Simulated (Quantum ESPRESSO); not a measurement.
Output of a Quantum ESPRESSO run (abridged):

```
     file Ag.pz-n-rrkjus_psl.1.0.0.UPF: wavefunction(s)  5S renormalized
     G-vector sticks info
     --------------------
     sticks:   dense  smooth     PW     G-vecs:    dense   smooth      PW
     Sum        6813    3901   1049               400905   173195   24165

     bravais-lattice index     =            5
     lattice parameter (alat)  =      16.0258  a.u.
     unit-cell volume          =    3625.2625 (a.u.)^3
     number of atoms/cell      =           15
     number of atomic types    =            2
     number of electrons       =       156.00
     number of Kohn-Sham states=           94
     kinetic-energy cutoff     =      50.0000  Ry
     charge density cutoff     =     350.0000  Ry
     scf convergence threshold =      1.0E-09
     mixing beta               =       0.3000
     number of iterations used =            8  plain     mixing
     Exchange-correlation= LDA
                           (   1   1   0   0   0   0   0)

     crystal axes: (cart. coord. in units of alat)
               a(1) = (   0.588870  -0.339984   0.733241 )
               a(2) = (   0.000000   0.679968   0.733241 )
               a(3) = (  -0.588870  -0.339984   0.733241 )

     reciprocal axes: (cart. coord. in units 2 pi/alat)
               b(1) = (  0.849084 -0.490219  0.454602 )
               b(2) = (  0.000000  0.980438  0.454602 )
               b(3) = ( -0.849084 -0.490219  0.454602 )

     ./Sr.pz-spn-rrkjus_psl.1.0.0.UPF
     Pseudo is Ultrasoft + core correction, Zval = 10.0
     Using radial grid of 1221 points,  6 beta functions with:
     Q(r) pseudized with 0 coefficients

     ./Ag.pz-n-rrkjus_psl.1.0.0.UPF
     Pseudo is Ultrasoft + core correction, Zval = 11.0
     Using radial grid of 1237 points,  6 beta functions with:
     Q(r) pseudized with 0 coefficients

     atomic species   valence    mass     pseudopotential
     Sr               10.00    87.62000     Sr( 1.00)
   [... lines left out ...]
        11        Ag     tau(  11) = (   0.3249915  -0.0660079   1.3296158  )
        12        Ag     tau(  12) = (   0.1053312  -0.3144548   0.8701082  )
        13        Ag     tau(  13) = (  -0.1053312   0.3144548   1.3296158  )
        14        Ag     tau(  14) = (   0.2196603   0.2484469   0.8701082  )
        15        Ag     tau(  15) = (  -0.2196603  -0.2484469   1.3296158  )

     number of k points=     6  Gaussian smearing, width (Ry)=  0.0100
                       cart. coord. in units 2pi/alat
        k(    1) = (   0.0000000   0.0000000   0.0000000), wk =   0.0740741
        k(    2) = (  -0.2830279  -0.1634063   0.1515342), wk =   0.4444444
        k(    3) = (  -0.2830279   0.1634063   0.3030683), wk =   0.4444444
        k(    4) = (   0.2830279   0.4902188   0.0000000), wk =   0.4444444
        k(    5) = (   0.0000000   0.0000000   0.4546025), wk =   0.1481481
        k(    6) = (   0.5660559   0.3268125   0.1515342), wk =   0.4444444

     Dense  grid:   400905 G-vectors     FFT dimensions: (  96,  96,  96)

     Smooth grid:   173195 G-vectors     FFT dimensions: (  75,  75,  75)

     Initial potential from superposition of free atoms

     starting charge     155.9407, renormalised to     156.0000
     Self-consistent Calculation

     iteration #  1     ecut=    50.00 Ry     beta= 0.30
     Davidson diagonalization with overlap
     ethr =  1.00E-02,  avg # of iterations =  7.7

     Threshold (ethr) on eigenvalues was too large:
     Diagonalizing with lowered threshold

     Davidson diagonalization with overlap
     ethr =  3.61E-04,  avg # of iterations =  6.2

     total energy              =   -1137.71561245 Ry
     estimated scf accuracy    <       0.45067673 Ry

     iteration #  2     ecut=    50.00 Ry     beta= 0.30
     Davidson diagonalization with overlap
     ethr =  2.89E-04,  avg # of iterations =  6.3

     total energy              =   -1137.80138152 Ry
     estimated scf accuracy    <       0.15173949 Ry

     iteration #  3     ecut=    50.00 Ry     beta= 0.30
     Davidson diagonalization with overlap
     ethr =  9.73E-05,  avg # of iterations =  3.8

     total energy              =   -1137.81712713 Ry
     estimated scf accuracy    <       0.01668885 Ry

   [... 8 blocks of this kind left out ...]

     iteration # 12     ecut=    50.00 Ry     beta= 0.30
     Davidson diagonalization with overlap
     ethr =  4.31E-12,  avg # of iterations =  2.8

     total energy              =   -1137.82062237 Ry
     estimated scf accuracy    <          1.3E-09 Ry

     iteration # 13     ecut=    50.00 Ry     beta= 0.30
     Davidson diagonalization with overlap
     ethr =  8.26E-13,  avg # of iterations =  3.2
     End of self-consistent calculation

          k = 0.0000 0.0000 0.0000 ( 21567 PWs)   bands (ev):

   -29.1500 -29.1423 -29.1423 -29.1420 -29.1420 -29.1403 -28.9168 -28.8853
   -28.8838 -11.2469 -11.2469 -11.2414 -11.2392 -11.2374 -11.2374 -11.2098
   -11.1708 -11.1708 -11.1680 -11.1675 -11.1675 -11.1526 -11.1320 -11.1320
   -11.1318 -11.1318 -11.1119 -11.0606 -10.9576 -10.9414 -10.9414 -10.9254
   -10.9254 -10.9175 -10.9175 -10.8644   1.8325   1.9056   1.9056   2.0140
     2.0790   2.0790   2.1187   2.1187   2.1229   2.1323   2.2444   2.2444
     2.2716   2.2941   2.2941   2.3180   2.3575   2.3575   2.3583   2.4130
     2.4351   2.4351   2.5768   2.5768   2.5975   2.6265   2.6501   2.6501
     2.6810   2.6966   2.6966   3.9255   3.9255   4.6938   4.6938   5.2438
     5.5339   5.8966   6.1599   6.1599   6.2520   6.3592   6.3592   7.1937
     7.2510   7.5916   7.5916   7.6613   7.9254   7.9254   8.0452   8.2329
     8.2329   8.3855   8.6578   8.6578   8.7529   8.7529

          k =-0.2830-0.1634 0.1515 ( 21636 PWs)   bands (ev):

   -29.1488 -29.1445 -29.1425 -29.1420 -29.1411 -29.1402 -28.9168 -28.8853
   -28.8838 -11.2628 -11.2445 -11.2381 -11.2282 -11.2244 -11.2145 -11.2002
   -11.1866 -11.1828 -11.1775 -11.1664 -11.1613 -11.1558 -11.1531 -11.1339
   -11.1277 -11.1235 -11.1112 -11.0605 -10.9585 -10.9465 -10.9389 -10.9260
   -10.9241 -10.9203 -10.9161 -10.8649   1.8964   1.9064   1.9117   2.0243
     2.0610   2.0797   2.0912   2.1192   2.1222   2.2272   2.2402   2.2656
     2.2856   2.2917   2.3085   2.3632   2.3663   2.3721   2.3858   2.4058
     2.4315   2.4538   2.5809   2.5886   2.5952   2.6375   2.6451   2.6510
     2.6840   2.6934   2.7018   3.3285   3.9021   4.6483   4.7744   5.0659
     5.5837   5.7599   5.8803   6.0802   6.7882   6.8429   6.9297   7.1493
     7.2949   7.4464   7.6010   7.6596   7.8021   7.9386   8.0157   8.1515
     8.2084   8.3526   8.4872   8.5242   8.6458   9.0124

   [... 4 blocks of this kind left out ...]

     the Fermi energy is     6.9942 ev

!    total energy              =   -1137.82062237 Ry
     estimated scf accuracy    <          1.6E-10 Ry
   [... lines left out ...]
     atom    3 type  1   force =     0.00419049    0.00239373   -0.00175288
     atom    4 type  1   force =    -0.00419049   -0.00239373    0.00175288
     atom    5 type  1   force =    -0.00416828    0.00243220   -0.00175288
     atom    6 type  1   force =     0.00416828   -0.00243220    0.00175288
     atom    7 type  1   force =     0.00000000    0.00000000    0.00000000
     atom    8 type  1   force =    -0.00000000   -0.00000000   -0.00363863
     atom    9 type  1   force =    -0.00000000   -0.00000000    0.00363863
     atom   10 type  2   force =     0.00165353    0.00204797   -0.00279953
     atom   11 type  2   force =    -0.00165353   -0.00204797    0.00279953
     atom   12 type  2   force =    -0.00260036    0.00040802   -0.00279953
     atom   13 type  2   force =     0.00260036   -0.00040802    0.00279953
     atom   14 type  2   force =     0.00094682   -0.00245599   -0.00279953
     atom   15 type  2   force =    -0.00094682    0.00245599    0.00279953

     Total force =     0.016530     Total SCF correction =     0.000051

          total   stress  (Ry/bohr**3)                   (kbar)     P=      -32.41
  -0.00021389  -0.00000000   0.00000000          -31.46       -0.00        0.00
   0.00000000  -0.00021389  -0.00000000            0.00      -31.46       -0.00
   0.00000000  -0.00000000  -0.00023317            0.00       -0.00      -34.30

   JOB DONE.
```

### Question
What input produced this log?

### Answer
Other spellings and defaults could give the same log, and not every line can be read from it. The input that was run (DFT, LDA (PZ), plane waves, PSlibrary ultrasoft (LDA) pseudopotentials):

```fortran
&CONTROL
 calculation = 'scf',
 prefix = 'scf',
 outdir = './out',
 pseudo_dir = './',
 tprnfor = .true.,
 tstress = .true.,
/
&SYSTEM
 ibrav = 5,
 A = 8.4805135483,
 cosAB = 0.306464263408,
 nat = 15,
 ntyp = 2,
 ecutwfc = 50,
 ecutrho = 350,
 occupations = 'smearing',
 smearing = 'gauss',
 degauss = 0.0099958,
/
&ELECTRONS
 conv_thr = 1.0d-9,
 mixing_beta = 0.3,
/
ATOMIC_SPECIES
Sr    87.6200  Sr.pz-spn-rrkjus_psl.1.0.0.UPF
Ag   107.8682  Ag.pz-n-rrkjus_psl.1.0.0.UPF
ATOMIC_POSITIONS {angstrom}
Sr   -1.1243810770    3.5127967067    7.9787154379
Sr    1.1243810770   -3.5127967067   10.6760735621
Sr   -2.4799806478   -2.7301409296    7.9787154379
Sr    2.4799806478    2.7301409296   10.6760735621
Sr    3.6043617248   -0.7826557771    7.9787154379
Sr   -3.6043617248    0.7826557771   10.6760735621
Sr    0.0000000000    0.0000000000    9.3273945000
Sr    0.0000000000    0.0000000000   13.1608230560
Sr    0.0000000000    0.0000000000    5.4939659440
Ag   -2.7560944819    0.5597812456    7.3789639716
Ag    2.7560944819   -0.5597812456   11.2758250284
Ag    0.8932624617   -2.6667384593    7.3789639716
Ag   -0.8932624617    2.6667384593   11.2758250284
Ag    1.8628320202    2.1069572137    7.3789639716
Ag   -1.8628320202   -2.1069572137   11.2758250284
K_POINTS {automatic}
3 3 3  0 0 0
```

The starting cell comes from a database of computed structures (which also holds hypothetical and non-ambient phases and stackings), without a prior relaxation at this level. With a pressure of about -3 GPa the cell is away from its equilibrium volume at this level.
